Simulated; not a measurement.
## Response to strain in AlP

The parent structure is AlP in the zinc blende structure (space group F-43m, No. 216; a = 5.5078 Å). Axes: x, y, z lie along the cube axes.

Strains are applied to the cell and any free atomic positions relax.

Computed with an electronic-structure code, PBE, PAW, cutoff 420 eV, no spin-orbit coupling.

```json
[
 {"change": "base", "volume per atom": "20.88 Å³", "electron mass": "0.81 mₑ along k, 0.25 mₑ across (at X)", "band gap": "1.63 eV"},
 {"change": "isotropic strain −4.11 %", "volume per atom": "18.41 Å³", "electron mass": "?", "band gap": "?"},
 {"change": "uniaxial strain ε_xx = −1.24 %", "volume per atom": "20.63 Å³", "electron mass": "0.80 mₑ along k, 0.26 mₑ across (at X)", "band gap": "1.53 eV"},
 {"change": "uniaxial strain ε_xx = −0.29 %", "volume per atom": "20.82 Å³", "electron mass": "0.81 mₑ along k, 0.25 mₑ across (at X)", "band gap": "1.61 eV"},
 {"change": "uniaxial strain ε_zz = −1.97 %", "volume per atom": "20.47 Å³", "electron mass": "0.76 mₑ along k, 0.26 mₑ across (at X)", "band gap": "1.47 eV"}
]
```

### Question
Complete the table.

### Answer

- isotropic strain −4.11 %, electron mass: 0.72 mₑ along k, 0.23 mₑ across (at X)
- isotropic strain −4.11 %, band gap: 1.37 eV

Masses are band curvatures over ±0.01 Å⁻¹ around the edge. Along k means along the line from Γ to the band edge. No phonon test of stability was made.
